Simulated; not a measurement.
# Hypothetical I4_132 B, response to strain

Start from B (space group I4_132, No. 214; a = 4.653 Å; a hypothetical phase, not in the database extracts checked). Axes: x, y, z lie along the cube axes.

Strains are applied to the cell and any free atomic positions relax; under biaxial strain the out-of-plane vector relaxes too.

The values are results of Kohn–Sham DFT with the PBE functional, run with PAW and 420 eV plane waves, no spin-orbit coupling, not measurements.

Notes on the quantities. energy relative to the base: free energy F; pressure: mean of the normal stresses, compression positive.

| change | energy relative to the base | band gap | gap character | pressure | volume per atom |
|---|---|---|---|---|---|
| base | 0 meV/atom | 1.48 eV | indirect, k = (0.100, 0.300, 0.300) in the run's primitive reciprocal basis → Γ–P (20 % along) | 0.00 GPa | 12.59 Å³ |
| biaxial strain −0.78 %, plane normal [110], relaxed out of plane | +0.6 meV/atom | 1.43 eV | indirect, k = (0.300, 0.300, -0.300) in the run's primitive reciprocal basis → Γ | 0.61 GPa | 12.52 Å³ |
| biaxial strain +1.56 %, plane normal [110], relaxed out of plane | +2.2 meV/atom | 1.39 eV | indirect, k = (0.100, 0.300, -0.300) in the run's primitive reciprocal basis → Γ | -1.23 GPa | 12.73 Å³ |
| isotropic strain +0.21 % | +0.2 meV/atom | 1.48 eV | indirect, k = (0.100, 0.300, 0.300) in the run's primitive reciprocal basis → Γ–P (20 % along) | -0.67 GPa | 12.67 Å³ |
| isotropic strain +0.25 % | +0.2 meV/atom | 1.48 eV | indirect, P–H (20 % along) → Γ–P (20 % along) | -0.79 GPa | 12.69 Å³ |
| tensor shear ε_yz = +2.36 % | +2.3 meV/atom | 1.33 eV | indirect, k = (0.100, 0.300, 0.300) in the run's primitive reciprocal basis → Γ | -0.08 GPa | 12.58 Å³ |
| tensor shear ε_xz = −0.99 % | +0.4 meV/atom | 1.43 eV | indirect, k = (0.100, 0.300, 0.300) in the run's primitive reciprocal basis → Γ | -0.01 GPa | 12.59 Å³ |

No phonon test of stability was made. Labels are those of the standard path for the cell's own space group. In the cubic cells, the point 20 % along P–H is equivalent by symmetry to k = (0.100, 0.300, 0.300), so the valence band maximum stays put under isotropic strain. The biaxially strained cells are given in a primitive basis with the third vector reversed, so k = (0.100, 0.300, -0.300) there corresponds to (0.100, 0.300, 0.300) in the base. Band edges are sought only among sampled k-points, and the paths differ between the cubic and the distorted cells, so the change of the conduction band minimum from Γ–P (20 % along) to Γ may come from sampling.
